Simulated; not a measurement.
Data:

```
CELL_PARAMETERS angstrom
      3.26300     0.00000     0.00000
     -1.63150     2.82584     0.00000
      0.00000     0.00000     4.59997
ATOMIC_POSITIONS crystal
  Zr 0.00000 0.00000 0.00000
  O  0.33333 0.66667 0.20990
  O  0.66667 0.33333 0.79010
```

No spin polarisation.

Level of theory: Kohn–Sham DFT with the PBE-D3(BJ) functional, run with PAW and 420 eV plane waves, without spin-orbit coupling. Settings: 12×12×7 k-points, 0.05 eV Fermi–Dirac smearing.

Problem. Predict the electron mass.

Solution. 1.1 mₑ along c, 1.0 mₑ across (at K).

Problem. Estimate the band gap.

Solution. 3.97 eV.

Effective masses come from finite differences of ±0.01 Å⁻¹. Whether these cells are dynamically stable was not tested. The cell was made from ZrSe2 by this change: Se → O; the result is a hypothetical phase, not in the database extracts checked.
